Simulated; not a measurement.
Structures of equal composition on the (000-1) surface of wurtzite AlN (N plane on top): 2x2 Al adatom at H3; 2x2 Al adatom at T1; 2x2 Al adatom at T4. The slabs share one bottom face, and each structure is named by its start. These are constructed structures in small cells; real faces may alloy, dewet or reconstruct in larger ones, and not all known structures of the face are among them. Slabs of about 13 Å, Fermi-Dirac smearing of 0.025 eV. Bottom of the slabs: H caps on three of every four sites. Gaps are those of the whole polar slab, both faces included, not of the top face alone or of bulk AlN. Relaxed from the named starts with such symmetry as they have, on meshes of like density; energies extrapolated to zero smearing; no spin polarisation, no spin-orbit coupling, no U.

Calculation: r2SCAN, at the PBE geometry (plane waves to 500 eV, PAW).

Put the candidates in order of energy per 1x1 cell, lowest first, for r2SCAN, at the PBE geometry.

2x2 Al adatom at H3 (0.000 eV, gap 0.54 eV on the mesh), 2x2 Al adatom at T4 (0.485 eV, a narrow gap of 0.10 eV by band count), 2x2 Al adatom at T1 (0.912 eV, a narrow gap of 0.05 eV by band count)
